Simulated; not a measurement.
The reference is IrO$_{2}$ in the rutile structure (space group P4_2/mnm, No. 136; a = 4.488 Å, c = 3.161 Å). Axes: x, y, z lie along a, b, c of the conventional cell.

Computed with r2SCAN, PAW, 500 eV (without spin-orbit coupling).

Base values:

```
Property            Value
---------------  --------
Pressure          0.0 GPa
Volume per atom  10.61 Å³
```

The change: tensile biaxial strain of 0.27 % in the plane normal to [001], as in epitaxy on a mismatched substrate; the out-of-plane cell vector and the atoms relax.

### Question
What does the calculation give for the pressure after the change?

### Answer
The pressure (mean of the normal stresses, compression positive) goes from zero to -0.9 GPa.

### Question
How does this affect the volume per atom?

### Answer
The volume per atom increases by 0.04 Å³, from 10.61 Å³ to 10.65 Å³.

Without a gap, meshes like the base's 11×11×15 leave anisotropic stresses uncertain by several tenths of a GPa, and small strain energies with them. Stability against distortions was not tested. No Hubbard U is applied, and correlation can decide whether such a compound is a metal. The final runs are not spin-polarised.
